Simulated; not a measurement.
Band offset of GaN/BeS (110) on BeS by the potential line-up, from a (110) superlattice of 7 layers of GaN and 7 of BeS (both in the zinc blende type), in-plane lattice that of BeS; the cell holds Ga7N7Be7S7 (GaN held in this type, which need not be the stable form). GaN is strongly stretched in the plane to fit BeS, in the superlattice and in the bulk cell that gives its edges, so its gap is far below that of unstrained GaN. Offsets are the edge of BeS less that of GaN.

Values marked by level come from PBE (plane waves to 420 eV, PAW); HSE06 (plane waves to 420 eV, PAW). Geometries and values that name no level are of the first. Spin–orbit coupling is left out; PBE gaps are too small against experiment. Its k-point mesh 7×5×1, Fermi–Dirac width 0.01 eV. HSE06 ran on meshes of its own (6×4×7, 6×4×6); its edges and gaps are taken over the mesh and over extra points off it, mostly where PBE has its edges.

| quantity (eV) | GaN | BeS |
|---|---|---|
| valence edge over the bulk's mean potential (HSE06) | 2.650 | 2.047 |
| conduction edge over the same (HSE06) | 4.095 | 6.145 |

In the superlattice the mean electrostatic potential energy in BeS lies +0.685 eV against that in GaN (PBE).

Q: Work out the offsets and the type of alignment.

A: Valence: 2.047 − (2.650) + (+0.685) = +0.08 eV. Conduction: 6.145 − (4.095) + (+0.685) = +2.74 eV. By these values the junction is type II (staggered), but the valence offset is so close to zero that the type is not certain.
